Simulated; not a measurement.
## KVF3: element substitutions

Start from KVF₃ in the cubic perovskite structure (space group Pm-3m, No. 221; a = 4.1288 Å; ferromagnetic).

Each row replaces one element on all its sites; cell and atoms are relaxed.

Calculations: DFT with r2SCAN, PAW potentials and a 500 eV plane-wave cutoff, without spin-orbit coupling, earlier PAW set.

| case | band gap | volume per atom |
|---|---|---|
| base | 1.60 eV | 14.08 Å³ |
| F → I | ? | 37.56 Å³ |
| V → Ta | zero | ? |

Task: Some entries are withheld; estimate them.

Result: 
- F → I, band gap: 1.43 eV
- V → Ta, volume per atom: 16.56 Å³

The magnetic state is the one reached from the starting moments; the real material's order can differ, and small cells can't hold many antiferromagnetic ones. With I present, leaving out spin-orbit coupling can change the band edges. No phonon test of stability was made. As relaxed here, KVI3 and KTaF3 are hypothetical phases, not in the database extracts checked. No Hubbard U is applied, and correlation can decide whether such a compound is a metal. Many cubic perovskites are stable only at high temperature; tilts and polar distortions were not tested. Gaps under 0.05 eV, about the width of the smearing, are given as zero.
